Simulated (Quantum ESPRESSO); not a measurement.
# Parameter sweep on LaMo6S8 (R-3, 15 atoms in the cell)

```
CELL_PARAMETERS angstrom
      4.59720     2.65419     3.85060
     -4.59720     2.65419     3.85060
      0.00000    -5.30838     3.85060
ATOMIC_POSITIONS crystal
  La 0.00000 0.00000 0.00000
  Mo 0.41975 0.56272 0.23065
  Mo 0.58025 0.43728 0.76935
  Mo 0.23065 0.41975 0.56272
  Mo 0.76935 0.58025 0.43728
  Mo 0.56272 0.23065 0.41975
  Mo 0.43728 0.76935 0.58025
  S  0.24478 0.24478 0.24478
  S  0.75522 0.75522 0.75522
  S  0.12548 0.74604 0.37682
  S  0.87452 0.25396 0.62318
  S  0.37682 0.12548 0.74604
  S  0.62318 0.87452 0.25396
  S  0.74604 0.37682 0.12548
  S  0.25396 0.62318 0.87452
```

Base run A: Quantum ESPRESSO 7.5 with PBEsol, GBRV 1.5 ultrasoft (PBESOL) pseudopotentials, self-consistent single point.

Its settings: ecutwfc = 40 Ry; ecutrho = 320 Ry; occupations = smearing; smearing = marzari-vanderbilt; degauss = 0.0147 Ry; potentials = {La: la_pbesol_v1.uspp.F.UPF, Mo: mo_pbesol_v1.uspp.F.UPF, S: s_pbesol_v1.4.uspp.F.UPF}; K_POINTS = automatic 4 4 4 0 0 0; conv_thr = 1e-10 Ry; mixing_beta = 0.3.

The starting cell comes from a database of computed structures (which also holds hypothetical and non-ambient phases and stackings), without a prior relaxation at this level. Spin polarisation is off; with an odd number of electrons in the cell that forces a metal, and a magnetic state may lie lower. In the base run, with a pressure of about -4 GPa the cell is away from its equilibrium volume at this level.

ΔF is the free energy per atom less that of run A. 

Runs B, C, E sample the zone with one or two k-points, far too few for so small a cell.

Run A gave: pressure (GPa) -4.18; largest force (eV/Å) 0.262; k-points 14.

Runs:
- B: K_POINTS = automatic 1 1 1 0 0 0
- C: K_POINTS = automatic 1 1 1 1 1 1
- D: K_POINTS = automatic 2 2 2 0 0 0
- E: K_POINTS = automatic 2 2 2 1 1 1
- F: K_POINTS = automatic 3 3 3 0 0 0
- G: K_POINTS = automatic 3 3 3 1 1 1
- H: K_POINTS = automatic 4 4 4 1 1 1
- I: K_POINTS = automatic 4 4 4 0 0 1

Problem. What does run G change against A?

Solution. The free energy is nearly the same (within 1 meV/atom), the pressure moves little (-4.18 to -4.21 GPa) and the largest force goes from 0.262 to 0.314 eV/Å.

```json
[
 {"run": "A", "ΔF (meV/atom)": "0.00", "pressure (GPa)": "-4.18", "largest force (eV/Å)": "0.262", "k-points": "14"},
 {"run": "B", "ΔF (meV/atom)": "46.1", "pressure (GPa)": "-4.44", "largest force (eV/Å)": "0.720", "k-points": "1"},
 {"run": "C", "ΔF (meV/atom)": "-8.7", "pressure (GPa)": "-4.24", "largest force (eV/Å)": "0.931", "k-points": "1"},
 {"run": "D", "ΔF (meV/atom)": "0.76", "pressure (GPa)": "-4.32", "largest force (eV/Å)": "0.241", "k-points": "4"},
 {"run": "E", "ΔF (meV/atom)": "-0.85", "pressure (GPa)": "-4.14", "largest force (eV/Å)": "0.326", "k-points": "2"},
 {"run": "F", "ΔF (meV/atom)": "0.63", "pressure (GPa)": "-4.16", "largest force (eV/Å)": "0.243", "k-points": "6"},
 {"run": "G", "ΔF (meV/atom)": "-0.61", "pressure (GPa)": "-4.21", "largest force (eV/Å)": "0.314", "k-points": "6"},
 {"run": "H", "ΔF (meV/atom)": "0.27", "pressure (GPa)": "-4.17", "largest force (eV/Å)": "0.269", "k-points": "12"},
 {"run": "I", "ΔF (meV/atom)": "0.19", "pressure (GPa)": "-4.17", "largest force (eV/Å)": "0.264", "k-points": "32"}
]
```
